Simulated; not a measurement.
Start from LiF in the rock salt structure (space group Fm-3m, No. 225).

```xyz
2
Lattice="0.0000 2.0039 2.0039 2.0039 0.0000 2.0039 2.0039 2.0039 0.0000" Properties=species:S:1:pos:R:3 pbc="T T T"
Li     0.0000     0.0000     0.0000
F      2.0039     2.0039     2.0039
```

Cartesian axes are those of the cell as printed.

Calculations: plane-wave PAW DFT at the PBEsol level (unnamed code 420 eV), without spin-orbit coupling.

For the base:

| Property | Result |
|---|---|
| Shortest interatomic distance | 200.4 pm |
| Band gap | 9.05 eV |

One thing is altered: biaxial strain +2.50 %, plane normal [111], relaxed out of plane (Cartesian); in-plane vectors clamped, the third vector and the atoms free.

### Question
Predict the new shortest interatomic distance.

### Answer
The shortest interatomic distance increases by 2.7 pm, from 200.4 pm to 203.1 pm.

### Question
Estimate the effect on the band gap.

### Answer
The band gap drops by 0.46 eV to 8.59 eV.

No phonon test of stability was made.
